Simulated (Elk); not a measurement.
A working Elk input for Cu (Fm-3m, 1 atom in the cell) (DFT, PBE, all-electron FP-LAPW, Elk's shipped species files, APW+lo basis with extra local orbitals):

```
tasks
  0

xctype
  20

rgkmax
  8.0

gmaxvr
  14.0

nxlo
  2

lorbcnd
  .true.

rmtscf
  0.96

lmaxi
  3

stype
  0

swidth
  0.00999582

maxscl
  100

scale
  1.889726125

avec
    0.0000000000    1.8280670000    1.8280670000
    1.8280670000    0.0000000000    1.8280670000
    1.8280670000    1.8280670000    0.0000000000

atoms
  1
  'Cu.in'
  1
  0.0000000000  0.0000000000  0.0000000000    0.0 0.0 0.0

ngridk
  12 12 12
```

The run converged in 15 iterations: total energy -45037.4735 eV; Fermi level (on the code's own zero) 6.64 eV. Each of these slips is then made, one at a time:

(1)
```diff
-ngridk
-  12 12 12
-
```

(2)
```diff
+
+nempty
+  0
```

(3)
```diff
-rmtscf
-  0.96
-
-scale
-  1.889726125
-
-    0.0000000000    1.8280670000    1.8280670000
-    1.8280670000    0.0000000000    1.8280670000
-    1.8280670000    1.8280670000    0.0000000000
+    0.0000000000    1.8280662509    1.8280662509
+    1.8280662509    0.0000000000    1.8280662509
+    1.8280662509    1.8280662509    0.0000000000
```

How does each altered input end?


(1) A single k-point for a small metallic cell. The run converged in 15 iterations without an error; against the sound input the total energy drops by 9.48 eV/atom.

(2) Too few bands. The program stopped before any SCF iteration, with the message: Error(readinput): nempty <= 0 : 0.000000000.

(3) Cell lengths in the wrong unit (bohr against Å). The Å values are read as bohr, so the cell is far too small. The run still converged in 16 iterations, but with warnings that the total charge density was incorrect and that 2 linearisation energies could not be found. Its result is meaningless for copper.

The starting cell comes from a database of computed structures (which also holds hypothetical and non-ambient phases and stackings), without a prior relaxation at this level. Its lattice was rescaled by a random factor within 2.5 % of one. Spin polarisation is off. Values depend on the basis (sphere radii, cutoffs, local orbitals), which need not be converged.

Left out of this page: 4 runs of the series outside the window shown, repeating another row's setting, or not comparable.
